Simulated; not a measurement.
# AlAs: point defects

The reference is a 16-atom supercell of AlAs in the zinc blende structure (space group F-43m, No. 216; a = 5.678 Å) at its relaxed geometry.

One neutral defect a cell, atoms relaxed at fixed cell.

Computed with r2SCAN (PAW, spin-orbit coupling left out).

| variant | largest displacement of a host atom from its site in the perfect cell | pressure |
|---|---|---|
| perfect supercell | – | 0.0 GPa |
| Nb on a Al site | 0.07 Å | 1.9 GPa |
| Mg on a Al site | 0.07 Å | 1.4 GPa |
| Al on a As site (antisite) | 0.07 Å | 1.8 GPa |
| As interstitial (started 2.32 Å from the nearest host atom), symmetric start | 0.63 Å | 3.7 GPa |
| As vacancy, symmetric start | 0.08 Å | -1.8 GPa |

Other magnetic orders, which the real material may have, were not ruled out. The cell is small, so the values are those of an ordered compound at a high defect concentration; dilute-limit values will differ. A case with no gap was solved on a k-mesh chosen for an insulator, which is coarse for it. Defects with a symmetric start kept the site's symmetry and may sit on a saddle; the others started slightly shaken. Starting moments died away, wholly or in part, for Mg on a Al site and As vacancy; another magnetic solution may exist.
